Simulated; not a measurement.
**Cl adatom on MgO(100)**

Model: MgO(100), 3x3 primitive surface cells, 3 layers, lowest layer fixed; cell 8.9 x 8.9 Å; about 4 Å thick over its heavy atoms, 18 atoms held. Computed with PBE-D3(BJ) (plane waves to 420 eV, PAW). k mesh 1 x 1 x 1. Some slab states, those with an expected open shell, are spin-polarised and the others are not. Slab thickness, cell and mesh are as stated and are not converged limits. All energies are electronic energies at 0 K, without vibrations. Each relaxed state was reached from one prepared geometry.

```
first placed at        ended nearest             neighbours (Å)  energy over the lowest (eV)
---------------------  -------------  -------------------------  ---------------------------
off-top between MgO          above O                    Mg 2.64                         0.00
hollow between MgMgOO        above O           Mg 2.81, Mg 2.81                         0.00
above O                      above O  Mg 3.09, Mg 3.11, Mg 3.13                         0.03
```

All three starts ended nearest to the site above O, but at different offsets from it. The neighbours column lists only Mg and leaves out the O atom beneath. At its lowest site the atom is bound by 1.55 eV against the free, spin-polarised atom. The sites were relaxed but not tested for imaginary modes.
